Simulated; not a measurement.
Migration of interstitial Li, charge +1, in different hosts. These are PBE, PAW (plane waves to 420 eV) values and carry that method's errors.

Barriers are those of the lowest checked hop between equivalent sites, from the lowest site run (climbing-image NEB, static, fixed cells, no finite-size terms; on the finer meshes named, energies are single points at the band's geometries). One hop need not carry long-range diffusion, and untried routes could be lower. Saddle orders were checked for a part of the study's bands only and are not shown. Charge states are imposed. Spin-orbit coupling is left out.

```tsv
Host	Route	Hop (Å)	Neighbours at the saddle	Barrier (eV)	Cell
rhombohedral LaAlO3	Li moves farthest	2.69	La at 2.17; O at 1.62, 2 O at 1.99, 2 O at 2.12 Å	0.51	120 sites, 2×2×2 shifted along c
quartz-type GeO2	Li moves farthest	1.95	2 O at 1.92, O at 2.09, O at 2.10 Å	0.17	72 sites, 2×2×2 shifted along c
spinel MgAl2O4	Li moves farthest	2.86	2 Al at 2.17; Mg at 2.12; 2 O at 1.74, O at 1.77, O at 1.99 Å	…	56 sites, 2×2×2 shifted
```

Some entries are withheld; supply them.


- spinel MgAl2O4, Barrier (eV): 0.53
